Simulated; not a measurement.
```xyz
16
Lattice="-2.8901 5.0055 -0.0009 -2.8902 -5.0055 -0.0009 2.8920 0.0000 5.7384" Properties=species:S:1:pos:R:3 pbc="T T T"
W     -1.4584    -2.5096    -0.0154
W     -1.4297    -2.4945     2.8799
W     -2.9034    -0.0069    -0.0159
W     -2.8747     0.0082     2.8795
W      0.0140     0.0083    -0.0117
W     -0.0114    -0.0072     2.8837
W     -1.4311     2.5110    -0.0122
W     -1.4564     2.4955     2.8832
N     -2.8905     3.3362     1.4206
C      0.0078    -1.6645     4.3028
N     -1.4454     0.8335     1.4210
C     -1.4373     0.8382     4.3023
N     -4.3354     0.8328     1.4459
N      1.4387     0.8299     4.3039
N     -2.8904    -1.6700     1.4463
N     -0.0063     3.3327     4.3034
```

The mixing enthalpy is taken against the end members in the WC type type (which need not be the stable form of WC and WN), relaxed in the same cell and mesh.

All values below come from PBE (plane waves to 420 eV, PAW). Scalar-relativistic, without spin–orbit coupling; with elements this heavy it can move edges by tenths of an eV. Its k-point mesh 7×7×6, Fermi–Dirac width 0.05 eV.

Question: Give the composition and order of this alloy cell, and its volume, bond lengths and mixing enthalpy.

Answer: A 16-atom cell of W(C,N) started in the WC type structure, site fractions C 0.250, N 0.750, short-range order 0.00 in the first shell of the mixed sites (0 is random, a negative value favours unlike neighbours), space group Imm2 at the end, an ordered arrangement that its symmetry holds.
* **volume per atom**: 10.38 Å³
* **N–W bonds**: 2.206 Å on average, from 2.194 to 2.214 (36)
* **C–W bonds**: 2.184 Å on average, from 2.182 to 2.186 (12)
* **mixing enthalpy per site of the mixed sublattice**: -101 meV
* **departure of the mean lattice parameter from Vegard's line**: under 0.15 %, inside the noise of the relaxations
